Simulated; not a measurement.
# Point defect K_Zn in spinel ZnGa2O4

All values below come from PBE, PAW (plane waves to 420 eV). A 1×1×1 supercell of 56 sites was used; the energies come from a 2×2×2 Γ-centred sampling of its zone. Site at the start: the Zn site. Energies of charged states are corrected for periodic images (point charge plus alignment at distant sites). Dielectric constants: PBE linear response of the host. A cell of this size leaves errors of a few tenths of an eV.  Spin–orbit coupling is left out. Each state is the lowest found from its start.

```csv
charge,moment (μB),point group,largest move off a lattice site (Å),image correction with alignment (eV)
+1†,not spin-polarised,–,0.29,0.11
0†,1.0,–,0.28,0.00
−1,not spin-polarised,Td,0.27,-0.01
```

† Not settled in this cell, so no level is given: charge +1: a level filled in part, no spin-polarised start tried, level within 0.1 eV of a band edge or past it; charge 0: a level filled in part.

Point groups are those of the whole cell at tolerances of 0.03 and 0.1 Å ("near" where only the looser one holds); none is given for unsettled states.

Flagged in the runs: a doubtful potential alignment, a host whose relaxation on this sampling wasn't shown to rest.

All states together cost around 40 core-minutes (rough).
